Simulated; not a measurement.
## AlAs: response to strain

Start from AlAs in the zinc blende structure (space group F-43m, No. 216).

```
CELL_PARAMETERS angstrom
      0.00000     2.83713     2.83713
      2.83713     0.00000     2.83713
      2.83713     2.83713     0.00000
ATOMIC_POSITIONS crystal
  As 0.75000 0.75000 0.75000
  Al 0.00000 0.00000 0.00000
```

Cartesian axes are those of the cell as printed.

Strains are applied to the cell and any free atomic positions relax; under biaxial strain the out-of-plane vector relaxes too.

Levels (PAW, earlier PAW set): PBEsol (420 eV, no SOC); r2SCAN (500 eV, without spin-orbit coupling); HSE06 (420 eV, spin-orbit coupling left out); PBEsol+SOC (420 eV, with spin-orbit coupling); HSE06+SOC (420 eV, with spin-orbit coupling).

Band gaps by level, all at the geometries relaxed with PBEsol:

```tsv
case	PBEsol	r2SCAN	HSE06	PBEsol+SOC	HSE06+SOC
base	1.34 eV	1.81 eV	2.09 eV	1.25 eV	1.99 eV
biaxial strain +3.74 %, plane normal [001], relaxed out of plane	0.97 eV	1.40 eV	1.68 eV	0.93 eV	1.64 eV
biaxial strain +3.56 %, plane normal [111], relaxed out of plane	1.12 eV	1.55 eV	1.84 eV	1.08 eV	1.80 eV
isotropic strain −1.79 %	1.25 eV	1.73 eV	2.00 eV	1.15 eV	1.89 eV
tensor shear ε_xy = −1.81 %	1.11 eV	1.57 eV	1.85 eV	1.06 eV	1.79 eV
tensor shear ε_yz = −0.72 %	1.27 eV	1.73 eV	2.01 eV	1.19 eV	1.93 eV
```

Single points use the geometry relaxed with PBEsol. HSE06 gaps are upper bounds (no full band path). Differences between runs with and without spin-orbit coupling are approximate. Whether these cells are dynamically stable was not tested.
